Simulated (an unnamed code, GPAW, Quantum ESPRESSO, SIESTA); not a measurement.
## Code comparison for YInCu₄ (F-43m, 6 atoms in the cell)

Self-consistent single point.

```
CELL_PARAMETERS angstrom
      0.00000     3.52615     3.52615
      3.52615     0.00000     3.52615
      3.52615     3.52615     0.00000
ATOMIC_POSITIONS crystal
  Y  0.00000 0.00000 0.00000
  In 0.75000 0.75000 0.75000
  Cu 0.37533 0.37533 0.37533
  Cu 0.87401 0.37533 0.37533
  Cu 0.37533 0.37533 0.87401
  Cu 0.37533 0.87401 0.37533
```

All programs got the same cell, k-point mesh and kind of occupations (in the unnamed code's words: kpoints.mp_grid.grid = 9 9 9; scf.occupations.method = gaussian; scf.occupations.width = 0.02 Ry); potentials, basis and cutoffs are each program's usual ones.

```csv
code,model,pressure (GPa),largest force (eV/Å),k-points,cutoff
Quantum ESPRESSO,"PBEsol, PSlibrary PAW (PBE) pseudopotentials",2.94,0.018,35,50 Ry
unnamed code,"PBEsol, default PAW files made with PBE",4.06,0.022,35,30.9 Ry
GPAW,"PBEsol, GPAW PAW datasets PBEsol (made by gpaw-setup)",4.34,0.012,35,800 eV
SIESTA,"GGA PBEsol, numerical atomic orbitals DZP, PseudoDojo PBEsol standard norm-conserving potentials (rewritten from UPF to PSML)",3.44,0.015,365,grid 300 Ry
```

The spread over the programs that give each value: pressure within 1.40 GPa; largest force within 0.010 eV/Å.

The starting cell comes from a database of computed structures (which also holds hypothetical and non-ambient phases and stackings), without a prior relaxation at this level. Its lattice was rescaled by a random factor within 2.5 % of one. On the unnamed code's run: Spin polarisation is off. In the base run, with a pressure of about 4 GPa the cell is away from its equilibrium volume at this level.

**Question.** Why do the programs differ, and what cannot be compared?

**Answer.** Differences of this kind can come from the potentials, where these differ, and from what each basis and cutoff leave unconverged. The valence holds different numbers of electrons (Quantum ESPRESSO 68, the unnamed code 100, GPAW 68, SIESTA 100). The zero of total energies and Fermi levels follows the potentials and each program's conventions, so they are not compared here. SIESTA uses small atom-centred bases, whose incompleteness enters pressures, forces and empty levels differently from a plane-wave cutoff. The unnamed code's pressure is given at a fixed set of plane waves, as the other plane-wave codes print theirs; with its correction for the finite basis it is 4.13 GPa. The smearing widths are practically the same in all programs, so they do not explain the differences. The programs reduce the same mesh by symmetry to different extents, which changes the work and not the result. In the pressure, Quantum ESPRESSO (by 1.12) lies more than 1 GPa from the median of the plane-wave programs.

Left out of this page: ABINIT (stopped by limits of time or memory); Elk (not drawn, or without a comparable value); FLEUR (with a known weakness of the program).

Keys are those of the unnamed code.
